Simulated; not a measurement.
H on the 1x1 (101) surface of tetragonal ZrO2 (a metastable polymorph) (cut with top plane O), one in a 2x1 cell, started at the site 'bridge O-Zr (span 2.0 Å)'

Computed with PBE (plane waves to 420 eV, PAW).

Slab: 37 atoms, 7.6 Å thick at the start under the adsorbate (thin: gaps and levels are the slab's own); k 3x3x1, smearing 0.01 eV, dipole-corrected; 16 atoms held, the rest relaxed; no symmetry held; spin-polarised, ending with about 1.0 μB a cell; orders that need a larger cell were not tried, no spin-orbit, no U, no dispersion correction. At the end it is bonded to O. In PBE this state lies 0.16 eV over the lowest of the starts that converged ('top O').

```yaml
energy of the end state, in which the adsorbate broke or entered a bond of the host, against ½ H2(g): 1.10 eV
change_of_the_step_from_the_bottom_to_the_top_vacuum_level_against_the_clean_slab: -0.59 eV
energy_released_by_relaxation: 1.23 eV
height of the binding atom over the mean of the host atoms within 0.3 Å of the top one: 0.802 Å
magnetic_moment_of_the_cell: 1.00 μB
largest_move_of_a_host_atom: 0.64 Å
note: in the relaxation the adsorbate left its starting site by 1.0 Å
cost: around 70 core-minutes (rough)
```

A negative adsorption energy means that the adsorbate is more stable on the surface than in its reference.
